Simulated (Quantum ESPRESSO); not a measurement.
A self-consistent single point of Fe (Im-3m, 1 atom in the cell) with Quantum ESPRESSO

Computed with PBE, PSlibrary PAW (PBE) pseudopotentials (plane waves; Quantum ESPRESSO).

The input file:

```fortran
&CONTROL
   calculation = 'scf'
   prefix = 'Fe'
   outdir = './work'
   pseudo_dir = './'
   tprnfor = .true.
   tstress = .true.
/
&SYSTEM
   ibrav = 0
   nat = 1
   ntyp = 1
   ecutwfc = 55
   ecutrho = 330
   occupations = 'smearing'
   smearing = 'gaussian'
   degauss = 0.0073499
   nspin = 2
   starting_magnetization(1) = 0.312
/
&ELECTRONS
   conv_thr = 1.0d-10
   mixing_beta = 0.4
/
ATOMIC_SPECIES
Fe    55.8450  Fe.pbe-n-kjpaw_psl.1.0.0.UPF
ATOMIC_POSITIONS {bohr}
Fe    0.00000000    0.00000000    0.00000000
K_POINTS {automatic}
8 8 8  0 0 0
CELL_PARAMETERS {angstrom}
  -1.43069500     1.43069500     1.43069500
   1.43069500    -1.43069500     1.43069500
   1.43069500     1.43069500    -1.43069500
```

Output (repeated stretches shortened):

```
     file Fe.pbe-n-kjpaw_psl.1.0.0.UPF: wavefunction(s)  4S 4P 3D renormalized
     Message from routine setup:
     using ibrav=0 with symmetry is DISCOURAGED, use correct ibrav instead
     G-vector sticks info
     --------------------
     sticks:   dense  smooth     PW     G-vecs:    dense   smooth      PW
     Sum         541     363    139                 8007     4321    1061

     bravais-lattice index     =            0
     lattice parameter (alat)  =       4.6828  a.u.
     unit-cell volume          =      79.0493 (a.u.)^3
     number of atoms/cell      =            1
     number of atomic types    =            1
     number of electrons       =         8.00
     number of Kohn-Sham states=            8
     kinetic-energy cutoff     =      55.0000  Ry
     charge density cutoff     =     330.0000  Ry
     scf convergence threshold =      1.0E-10
     mixing beta               =       0.4000
     number of iterations used =            8  plain     mixing
     Exchange-correlation= SLA  PW   PBX  PBC
                           (   1   4   3   4   0   0   0)

     crystal axes: (cart. coord. in units of alat)
               a(1) = (  -0.577350   0.577350   0.577350 )
               a(2) = (   0.577350  -0.577350   0.577350 )
               a(3) = (   0.577350   0.577350  -0.577350 )

     reciprocal axes: (cart. coord. in units 2 pi/alat)
               b(1) = (  0.000000  0.866025  0.866025 )
               b(2) = (  0.866025  0.000000  0.866025 )
               b(3) = (  0.866025  0.866025  0.000000 )

     ./Fe.pbe-n-kjpaw_psl.1.0.0.UPF
     Pseudo is Projector augmented-wave + core cor, Zval =  8.0
     Shape of augmentation charge: PSQ
     Using radial grid of 1191 points,  6 beta functions with:
     Q(r) pseudized with 0 coefficients

     atomic species   valence    mass     pseudopotential
     Fe                8.00    55.84500     Fe( 1.00)

     Starting magnetic structure
     atomic species   magnetization
     Fe              0.312

     48 Sym. Ops., with inversion, found

   Cartesian axes

     site n.     atom                  positions (alat units)
         1        Fe     tau(   1) = (   0.0000000   0.0000000   0.0000000  )

     number of k points=    29  Gaussian smearing, width (Ry)=  0.0073
                       cart. coord. in units 2pi/alat
        k(    1) = (   0.0000000   0.0000000   0.0000000), wk =   0.0019531
        k(    2) = (   0.1082532   0.1082532   0.0000000), wk =   0.0234375
        k(    3) = (   0.2165064   0.2165064   0.0000000), wk =   0.0234375
   [... 26 lines left out ...]

     Dense  grid:     8007 G-vectors     FFT dimensions: (  27,  27,  27)

     Smooth grid:     4321 G-vectors     FFT dimensions: (  24,  24,  24)

     Initial potential from superposition of free atoms

     starting charge       7.9995, renormalised to       8.0000

     Self-consistent Calculation

     iteration #  1     ecut=    55.00 Ry     beta= 0.40
     Davidson diagonalization with overlap
     ethr =  1.00E-02,  avg # of iterations =  4.0

     total energy              =    -141.72206946 Ry
     estimated scf accuracy    <       0.09117608 Ry

     total magnetization       =     2.05 Bohr mag/cell
     absolute magnetization    =     2.05 Bohr mag/cell

     iteration #  2     ecut=    55.00 Ry     beta= 0.40
     Davidson diagonalization with overlap
     ethr =  1.14E-03,  avg # of iterations =  1.8

     total energy              =    -141.74985276 Ry
     estimated scf accuracy    <       0.02008402 Ry

     total magnetization       =     2.20 Bohr mag/cell
     absolute magnetization    =     2.21 Bohr mag/cell

     iteration #  3     ecut=    55.00 Ry     beta= 0.40
     Davidson diagonalization with overlap
     ethr =  2.51E-04,  avg # of iterations =  1.8

     total energy              =    -141.75767528 Ry
     estimated scf accuracy    <       0.00314509 Ry

     total magnetization       =     2.14 Bohr mag/cell
     absolute magnetization    =     2.16 Bohr mag/cell

   [... 17 blocks of this kind left out ...]

     iteration # 21     ecut=    55.00 Ry     beta= 0.40
     Davidson diagonalization with overlap
     ethr =  7.48E-12,  avg # of iterations =  1.8

     total energy              =    -141.76197592 Ry
     estimated scf accuracy    <          1.1E-10 Ry

     total magnetization       =     2.35 Bohr mag/cell
     absolute magnetization    =     2.48 Bohr mag/cell

     iteration # 22     ecut=    55.00 Ry     beta= 0.40
     Davidson diagonalization with overlap
     ethr =  1.38E-12,  avg # of iterations =  2.5

     Magnetic moment per site  (integrated on atomic sphere of radius R)
     atom   1 (R=0.413)  charge=  6.4522  magn=  2.4051

     End of self-consistent calculation

 ------ SPIN UP ------------

          k = 0.0000 0.0000 0.0000 (   555 PWs)   bands (ev):

     4.3285  10.3692  10.3692  10.3692  11.5910  11.5910  37.3514  37.3514

          k = 0.1083 0.1083 0.0000 (   555 PWs)   bands (ev):

     4.9471  10.2081  10.3429  10.6962  11.4575  11.6055  33.8292  36.2031

   [... 27 blocks of this kind left out ...]

 ------ SPIN DOWN ----------

          k = 0.0000 0.0000 0.0000 (   555 PWs)   bands (ev):

     4.4802  12.4940  12.4940  12.4940  14.4272  14.4272  37.0571  37.0571

          k = 0.1083 0.1083 0.0000 (   555 PWs)   bands (ev):

     5.1027  12.2949  12.4365  12.8544  14.2393  14.4445  34.0437  36.1217

   [... 27 blocks of this kind left out ...]

     the Fermi energy is    12.6651 ev

!    total energy              =    -141.76197592 Ry
     estimated scf accuracy    <          3.3E-11 Ry
     smearing contrib. (-TS)   =      -0.00027602 Ry
     internal energy E=F+TS    =    -141.76169990 Ry

     The total energy is F=E-TS. E is the sum of the following terms:
     one-electron contribution =       4.60379581 Ry
     hartree contribution      =       8.49437664 Ry
     xc contribution           =     -30.85128797 Ry
     ewald contribution        =     -43.07387739 Ry
     one-center paw contrib.   =     -80.93470699 Ry

     total magnetization       =     2.35 Bohr mag/cell
     absolute magnetization    =     2.48 Bohr mag/cell

     convergence has been achieved in  22 iterations

     Forces acting on atoms (cartesian axes, Ry/au):

     atom    1 type  1   force =     0.00000000    0.00000000    0.00000000

     Total force =     0.000000     Total SCF correction =     0.000000

          total   stress  (Ry/bohr**3)                   (kbar)     P=      -27.25
  -0.00018524  -0.00000000  -0.00000000          -27.25       -0.00       -0.00
  -0.00000000  -0.00018524  -0.00000000           -0.00      -27.25       -0.00
  -0.00000000  -0.00000000  -0.00018524           -0.00       -0.00      -27.25

   JOB DONE.
```

The run converged in 22 iterations. Its total moment of 2.35 Bohr magnetons is higher than well-converged PBE calculations give for bcc iron. Neither the 8 × 8 × 8 k-mesh nor the pseudopotential, which keeps 3s and 3p in the core, was tested for convergence here.

The starting cell has typed, rounded lattice constants, without a prior relaxation at this level. Its lattice was rescaled by up to half a per cent. With one magnetic atom in the cell only a parallel order is possible.
